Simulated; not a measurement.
Cell of ZnO-ML on ZnO-ML (facing O atop Zn and Zn atop O, held by symmetry; ZnO-ML a predicted or substrate-bound sheet, here free), with its geometry taken from a PBE+D3(BJ) run:

```yaml
crystal:
  lattice:
    - [3.27111, 0.00000, 0.00000]
    - [-1.63556, 2.83287, 0.00000]
    - [0.00000, 0.00000, 21.35000]
  atoms:
    - { symbol: Zn, position: [0.33333, 0.66667, 0.44450] }
    - { symbol: O, position: [0.66667, 0.33333, 0.44124] }
    - { symbol: Zn, position: [0.66667, 0.33333, 0.55550] }
    - { symbol: O, position: [0.33333, 0.66667, 0.55876] }
```

Method: PBE+D3(BJ) with spin-orbit coupling (plane waves to 420 eV, PAW).  Its k-point mesh 12×12×1, Fermi–Dirac width 0.01 eV. A dipole correction is on.

Q: Give the plane-averaged electrostatic potential energy of an electron along the normal (the smooth PAW potential), about its mean over the cell, from 5 Å under the lowest atom to 5 Å over the highest.

A: 
```tsv
z (Å)	V (eV)
4.448	2.11
4.596	2.11
4.744	2.11
4.893	2.11
5.041	2.11
5.189	2.11
5.337	2.11
5.486	2.11
5.634	2.11
5.782	2.11
5.931	2.11
6.079	2.11
6.227	2.11
6.375	2.11
6.524	2.11
6.672	2.10
6.820	2.10
6.968	2.09
7.117	2.08
7.265	2.06
7.413	2.04
7.561	2.00
7.710	1.93
7.858	1.83
8.006	1.67
8.155	1.41
8.303	1.00
8.451	0.36
8.599	-0.84
8.748	-3.23
8.896	-6.92
9.044	-10.71
9.192	-13.90
9.341	-15.97
9.489	-16.43
9.637	-15.23
9.785	-12.71
9.934	-9.36
10.082	-5.84
10.230	-3.23
10.378	-1.48
10.527	-0.59
10.675	-0.44
10.823	-0.59
10.972	-1.48
11.120	-3.23
11.268	-5.84
11.416	-9.36
11.565	-12.71
11.713	-15.23
11.861	-16.43
12.009	-15.96
12.158	-13.89
12.306	-10.71
12.454	-6.91
12.602	-3.23
12.751	-0.84
12.899	0.36
13.047	1.00
13.195	1.41
13.344	1.67
13.492	1.83
13.640	1.93
13.789	2.00
13.937	2.04
14.085	2.07
14.233	2.08
14.382	2.09
14.530	2.10
14.678	2.10
14.826	2.11
14.975	2.11
15.123	2.11
15.271	2.11
15.419	2.11
15.568	2.11
15.716	2.11
15.864	2.11
16.012	2.11
16.161	2.11
16.309	2.11
16.457	2.11
16.606	2.11
16.754	2.11
16.902	2.11
```
